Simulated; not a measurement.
The parent structure is VSi2 (space group P6_422, No. 181; a = 4.533 Å, c = 6.326 Å; weakly magnetic (sensitive to the mesh)). Axes: x lies along a and z along c of the hexagonal cell.

Computed with an electronic-structure code, r2SCAN, PAW, cutoff 500 eV, scalar-relativistic without spin-orbit coupling, earlier PAW set.

Strains are applied to the cell and any free atomic positions relax.

One change was made to it. Results:

The energy goes up by 2.1 meV/atom; the pressure (mean of the normal stresses, compression positive) goes from zero to 2.1 GPa.

Problem. Which change produced these results?
A) uniaxial strain ε_xx = −1.14 %
B) tensor shear ε_xz = +3.99 %
C) isotropic strain −0.95 %

Solution. A, uniaxial strain ε_xx = −1.14 %. For comparison, the energy relative to the base in the other runs: tensor shear ε_xz = +3.99 % gives +36 meV/atom; isotropic strain −0.95 % gives +6.2 meV/atom.

Other magnetic orders, which the real material may have, were not ruled out. Without a gap, meshes like the base's 12×12×8 leave anisotropic stresses uncertain by several tenths of a GPa, and small strain energies with them. No phonon test of stability was made. Seeded moments were not kept for the base and isotropic strain −0.95 %.
